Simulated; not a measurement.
Cost and result by functional for the adsorption energy of H on the 1x1 (0001) surface of hexagonal WC (cut with top plane W), one in a 2x2 cell, started at the site 'hollow W-W-W', in the program (plane waves, PAW). Single points on the PBE structure, on one kind of machine; costs are rough ratios of the slab run's core time (references not counted) to the cheapest single point. r2SCAN's cost holds its higher cutoff (500 against 420 eV). Differences are taken against r2SCAN for comparison alone: no measured value is at hand, so the table doesn't rank accuracy.

Model: 29-atom slab, 8.4 Å thick at the start under the adsorbate (thin: gaps and levels are the slab's own), 6x6x1 mesh, Fermi-Dirac 0.1 eV, dipole correction, 12 atoms held, the rest relaxed; held to the start's symmetry, so lower structures may exist; no spin, no spin-orbit, no U, no dispersion correction. At the end it is bonded to 3 W. In PBE it is, or lies within 0.03 eV of, the lowest of the starts that converged. These notes are the PBE run's. Adsorption energies are against ½ H2(g). A negative adsorption energy means that the adsorbate is more stable on the surface than in its reference.

```json
[
 {"functional": "RPBE", "relative cost": "1", "adsorption energy (eV)": "-0.74", "less r2SCAN (eV)": "0.25"},
 {"functional": "r2SCAN", "relative cost": "2", "adsorption energy (eV)": "-0.99", "less r2SCAN (eV)": "0.00"},
 {"functional": "PBE (the relaxed run's value)", "relative cost": "–", "adsorption energy (eV)": "-0.89", "less r2SCAN (eV)": "0.10"}
]
```

The values span 0.25 eV, while the single points' costs differ by a factor of roughly 2. Differences are of unrounded values.

The program is a quantum-chemistry and plane-wave code.
